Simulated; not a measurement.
The parent structure is C in the diamond structure (space group Fd-3m, No. 227; a = 3.5716 Å). Axes: x, y, z lie along the cube axes.

The values are results of PBE, without spin-orbit coupling, not measurements.

Strains are applied to the cell and any free atomic positions relax; under biaxial strain the out-of-plane vector relaxes too.

One change was made to it. Results:

```csv
quantity,base,after
band gap,4.13 eV,3.81 eV
energy relative to the base (free energy F),0 meV/atom,+27 meV/atom
volume per atom,5.69 Å³,5.45 Å³
```

**Question.** Which of these changes matches the shifts?
A) biaxial strain +2.50 %, plane normal [001], relaxed out of plane
B) biaxial strain −2.00 %, plane normal [001], relaxed out of plane
C) biaxial strain −1.00 %, plane normal [001], relaxed out of plane
D) biaxial strain −2.50 %, plane normal [001], relaxed out of plane
E) biaxial strain −1.50 %, plane normal [001], relaxed out of plane

**Answer.** D, biaxial strain −2.50 %, plane normal [001], relaxed out of plane. For comparison, the band gap in the other runs: biaxial strain −1.00 %, plane normal [001], relaxed out of plane gives 4.01 eV; biaxial strain +2.50 %, plane normal [001], relaxed out of plane gives 3.29 eV; biaxial strain −2.00 %, plane normal [001], relaxed out of plane gives 3.88 eV; biaxial strain −1.50 %, plane normal [001], relaxed out of plane gives 3.94 eV.

Whether these cells are dynamically stable was not tested.
